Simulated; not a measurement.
Starting geometry of a relaxation of a model of amorphous Al30O49 on hcp Ru (0001), as a machine-learned potential (CHGNet) left it. It is a model cell: composition and starting density were chosen by hand.

```
Al30Ru48O49
1.0
    8.16420     0.00000     0.00000
    0.00000     9.42721     0.00000
    0.00000     0.00000    20.22639
Ru Al O
48 30 49
Direct
  0.18593   0.09288   0.01009
  0.98577   0.33387   0.01855
  0.17826   0.58032   0.01079
  0.00264   0.83349   0.01938
  0.52543   0.08716   0.01531
  0.32571   0.33095   0.01507
  0.50391   0.58713   0.00924
  0.33685   0.84980   0.01446
  0.84962   0.08261   0.01503
  0.65503   0.33071   0.01536
  0.84275   0.57984   0.02291
  0.66242   0.82645   0.01395
  0.01667   0.16419   0.11836
  0.16486   0.42054   0.11589
  0.01266   0.66891   0.12189
  0.16705   0.92007   0.11948
  0.34976   0.16600   0.11662
  0.49942   0.42094   0.11696
  0.34432   0.67136   0.11404
  0.50139   0.91864   0.12202
  0.68053   0.16989   0.11988
  0.82903   0.41538   0.12312
  0.67412   0.67132   0.12064
  0.82825   0.91613   0.12027
  0.18435   0.08033   0.22698
  0.00124   0.33261   0.22442
  0.18233   0.58542   0.22409
  0.00055   0.84208   0.23095
  0.51407   0.08274   0.23081
  0.33131   0.33317   0.22310
  0.51139   0.58424   0.22587
  0.32923   0.83374   0.22878
  0.84282   0.08376   0.22645
  0.66144   0.33162   0.22958
  0.84569   0.58482   0.22654
  0.66502   0.83444   0.23340
  0.01297   0.16175   0.32548
  0.15656   0.42619   0.32664
  0.01842   0.67545   0.32831
  0.16815   0.92356   0.34181
  0.34548   0.17538   0.32976
  0.49141   0.41608   0.32836
  0.35017   0.67163   0.32952
  0.49162   0.91327   0.33900
  0.68194   0.16256   0.33662
  0.82804   0.41911   0.32812
  0.68413   0.66111   0.33128
  0.82995   0.92121   0.33637
  0.11373   0.81196   0.62998
  0.61153   0.05046   0.59432
  0.18471   0.84930   0.87215
  0.51082   0.23074   0.47733
  0.29837   0.78852   0.48971
  0.63536   0.55116   0.53091
  0.37350   0.09804   0.85899
  0.16072   0.31086   0.47556
  0.67566   0.83071   0.47908
  0.32812   0.05780   0.71128
  0.35317   0.28016   0.60914
  0.58325   0.55557   0.69767
  0.05026   0.45721   0.59835
  0.95775   0.61655   0.72159
  0.69396   0.64037   0.85221
  0.81178   0.27053   0.51256
  0.40687   0.78413   0.75757
  0.83754   0.91137   0.87991
  0.47902   0.74121   0.59876
  0.28868   0.37076   0.74812
  0.96296   0.58282   0.46764
  0.32823   0.55739   0.86271
  0.60671   0.33154   0.83742
  0.01755   0.98611   0.49503
  0.99392   0.13117   0.62481
  0.98161   0.47937   0.83677
  0.86791   0.29699   0.72772
  0.65243   0.04979   0.75299
  0.03007   0.15673   0.86211
  0.98196   0.93731   0.74630
  0.42106   0.39408   0.67599
  0.78959   0.48149   0.71643
  0.10859   0.69738   0.49246
  0.75718   0.65176   0.47410
  0.48670   0.86158   0.43939
  0.01422   0.95867   0.58365
  0.42619   0.42990   0.81035
  0.93313   0.79679   0.69332
  0.34759   0.93728   0.90916
  0.90692   0.09665   0.70627
  0.00880   0.81822   0.91678
  0.75875   0.45427   0.86251
  0.62785   0.87629   0.56497
  0.64481   0.60266   0.61400
  0.30059   0.18978   0.77473
  0.68796   0.79531   0.90565
  0.61017   0.37417   0.51595
  0.90891   0.65386   0.81155
  0.32957   0.24129   0.43575
  0.07605   0.61723   0.63659
  0.45871   0.96701   0.78514
  0.22592   0.38241   0.55531
  0.45110   0.65027   0.51848
  0.79042   0.94044   0.79505
  0.19424   0.94476   0.45005
  0.20955   0.18695   0.90561
  0.27577   0.72027   0.82145
  0.50494   0.58844   0.90890
  0.78494   0.15740   0.58388
  0.67427   0.23538   0.76524
  0.53898   0.04648   0.67579
  0.20704   0.90009   0.70910
  0.22240   0.15292   0.64648
  0.01433   0.18279   0.50014
  0.90481   0.44809   0.53241
  0.14106   0.50208   0.89571
  0.86802   0.08739   0.90903
  0.45690   0.15511   0.55600
  0.54188   0.19375   0.88753
  0.98254   0.32031   0.65016
  0.69967   0.18003   0.44507
  0.08979   0.98808   0.82172
  0.58374   0.66890   0.77645
  0.29612   0.83870   0.57897
  0.97493   0.29199   0.80795
  0.12068   0.49136   0.75632
  0.07332   0.44301   0.42569
  0.84611   0.92435   0.45240
  0.41920   0.69528   0.68070
```

These are PBE, scalar-relativistic without spin-orbit coupling (plane waves to 420 eV, PAW) values and carry that method's errors. Sampling: a 2×2×1 Γ-centred mesh; Fermi-Dirac width 0.1 eV; no spin polarisation. The cell may change along c alone.

Bonds are counted up to Ru-Ru 3.21 Å, Ru-Al 2.94 Å, Ru-O 2.33 Å, Al-Al 2.66 Å, Al-O 2.26 Å, O-O 1.58 Å. Two cations that share two anions don't count as bonded, nor two that share one unless they lie closer than Ru-Ru 3.12 Å, Ru-Al 2.86 Å, Al-Al 2.59 Å.

**Question.** What does the relaxation do?

**Answer.** The energy falls by 26 meV/atom in 15 steps, and the largest force component goes from 1.33 to 0.024 eV/Å. The calculation finished and met its thresholds. The volume changes by -1.2 %, to 1538.4 Å³ (the energy change holds a step of up to some meV/atom where a fresh plane-wave basis is taken at the new cell). Stress components of up to 2.0 GPa stay. Mean coordination at one set of cut-offs (metal atoms count anions alone where O, N, F or Cl are present; crystal and film together): Ru 0.23 to 0.29, Al 4.47 to 4.47, O 2.96 to 3.02.

**Question.** How do the atoms move (Å, apart from the cell's own change and a common shift)?

**Answer.** 
```tsv
atom	dx	dy	dz
O81	-0.04	-0.20	-0.89
O122	-0.31	-0.33	-0.17
O125	-0.22	-0.35	-0.23
Ru10	0.34	0.30	0.00
Ru2	0.35	0.27	-0.03
Al69	-0.21	-0.20	-0.30
O83	-0.02	-0.28	-0.29
O90	-0.08	-0.21	0.32
Ru42	0.29	0.26	0.02
O85	-0.12	-0.26	0.25
Ru6	0.28	0.24	0.08
O117	-0.08	-0.27	0.22
Ru30	0.26	0.23	0.07
Ru22	0.24	0.25	-0.08
Ru34	0.26	0.24	-0.02
Ru44	0.24	0.21	-0.15
Ru32	0.23	0.26	-0.02
O121	-0.10	-0.30	0.13
Ru36	0.22	0.24	-0.09
Ru24	0.23	0.25	0.00
Ru46	0.29	0.16	0.07
Ru14	0.24	0.21	0.08
Ru38	0.29	0.14	0.01
Al71	-0.07	-0.22	0.22
Ru26	0.21	0.24	0.00
Ru11	0.12	0.28	-0.05
O114	-0.12	-0.16	0.24
Ru20	0.19	0.24	-0.07
Al53	-0.12	-0.15	-0.24
Ru18	0.23	0.19	0.04
Ru37	0.09	0.28	0.04
O91	-0.25	-0.04	-0.16
O96	-0.15	-0.22	0.12
Ru40	0.18	0.20	-0.12
Ru16	0.20	0.21	0.00
O92	-0.23	-0.14	-0.11
O110	-0.27	-0.05	-0.10
Ru12	0.18	0.21	0.05
O86	-0.20	-0.18	0.06
Ru27	0.10	0.24	0.09
Al63	-0.11	-0.18	0.18
O101	-0.19	-0.12	-0.16
Ru3	0.05	0.23	0.14
Ru48	0.22	0.16	-0.02
Ru29	0.11	0.24	-0.05
Ru5	0.02	0.26	-0.05
Al65	0.05	-0.21	0.17
Ru35	0.13	0.22	0.07
Ru28	0.20	0.17	0.00
O104	-0.09	-0.23	0.11
Ru7	0.13	0.17	0.15
Ru39	0.15	0.17	0.13
O88	-0.21	-0.15	-0.02
Ru45	0.08	0.24	-0.04
Ru25	0.07	0.25	0.02
Ru19	0.11	0.22	0.09
Ru33	0.11	0.23	0.04
Ru47	0.09	0.24	-0.02
Ru31	0.12	0.22	0.03
Al67	-0.21	-0.11	-0.10
Ru4	0.16	0.19	0.02
Al49	-0.22	-0.13	0.00
Al70	-0.11	-0.17	0.14
Ru15	0.11	0.23	0.00
Al54	-0.19	-0.05	-0.15
O95	0.01	-0.04	-0.24
Ru13	0.05	0.24	-0.01
O87	-0.01	-0.24	0.02
Al74	-0.09	-0.17	0.14
Ru1	0.04	0.20	0.11
Ru23	0.13	0.19	0.01
Ru21	0.09	0.21	-0.06
Ru17	0.09	0.21	0.04
Ru43	0.14	0.19	0.00
O93	-0.11	-0.19	0.06
Ru8	0.15	0.17	-0.01
Al55	-0.09	-0.20	0.06
Ru9	0.06	0.22	0.00
O105	-0.11	-0.19	0.06
O84	-0.17	-0.13	-0.07
O108	-0.12	-0.13	0.13
O119	-0.09	-0.19	-0.07
O106	-0.12	-0.09	0.15
O113	0.05	-0.13	-0.16
Al68	-0.06	-0.16	0.13
Ru41	0.08	0.19	0.00
Al58	-0.12	-0.17	0.00
Al62	-0.09	-0.17	0.08
O120	-0.09	-0.18	0.03
O94	-0.01	-0.12	0.15
Al78	-0.13	-0.14	0.01
Al75	-0.15	-0.12	0.03
O99	-0.10	-0.17	-0.01
O102	-0.11	-0.14	0.07
O98	-0.13	-0.14	0.03
O124	-0.06	-0.12	0.12
Al51	-0.08	-0.16	0.04
O123	-0.11	-0.14	0.04
Al73	-0.12	-0.13	-0.02
Al61	-0.12	-0.12	-0.01
O80	-0.11	-0.13	-0.01
Al64	-0.07	-0.11	-0.12
Al77	-0.05	-0.16	0.01
O118	-0.10	-0.13	0.01
O126	-0.02	-0.06	-0.15
O79	-0.09	-0.08	0.09
O89	-0.06	-0.10	0.09
O111	-0.10	-0.11	-0.01
O112	-0.06	-0.11	-0.07
Al76	-0.06	-0.13	-0.02
Al60	-0.08	-0.10	-0.05
O109	-0.10	-0.09	-0.02
Al66	-0.07	-0.07	0.09
Al52	-0.07	-0.07	-0.09
Al57	-0.05	-0.02	-0.12
O107	-0.09	-0.06	-0.07
Al59	-0.09	-0.07	0.05
Al50	-0.10	-0.06	-0.05
Al56	-0.09	-0.06	0.02
Al72	-0.02	-0.06	-0.09
O115	-0.09	-0.05	0.05
O97	-0.09	-0.02	-0.05
O103	0.00	-0.05	-0.09
O100	-0.07	-0.07	0.01
O127	0.03	0.08	0.03
O116	-0.05	0.03	-0.02
O82	-0.05	-0.01	0.04
```
